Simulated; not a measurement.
Base system: ZrSi₂ (space group Cmcm, No. 63; a = 3.7044 Å, b = 14.7922 Å, c = 3.6789 Å). Axes: x, y, z lie along a, b, c of the conventional cell.

Level of theory: PBE, spin-orbit coupling left out.

Strains are applied to the cell and any free atomic positions relax; under biaxial strain the out-of-plane vector relaxes too.

One change was made to it. Results:

| quantity | base | after |
|---|---|---|
| energy relative to the base (free energy F) | 0 meV/atom | +23 meV/atom |
| pressure (mean of the normal stresses, compression positive) | 0.0 GPa | 5.1 GPa |
| volume per atom | 16.80 Å³ | 16.11 Å³ |

Which change produced these results?
A. strain tensor (xx, yy, zz, yz, xz, xy) = (−0.64, −0.76, −1.01, +0.70, −0.59, −0.60) %
B. uniaxial strain ε_yy = −3.61 %
C. biaxial strain −2.90 %, plane normal [001], relaxed out of plane

C, biaxial strain −2.90 %, plane normal [001], relaxed out of plane. For comparison, the energy relative to the base in the other runs: uniaxial strain ε_yy = −3.61 % gives +13 meV/atom; strain tensor (xx, yy, zz, yz, xz, xy) = (−0.64, −0.76, −1.01, +0.70, −0.59, −0.60) % gives +7.2 meV/atom.

Without a gap, meshes like the base's 13×13×13 leave anisotropic stresses uncertain by several tenths of a GPa, and small strain energies with them. Stability against distortions was not tested. The final runs are not spin-polarised.
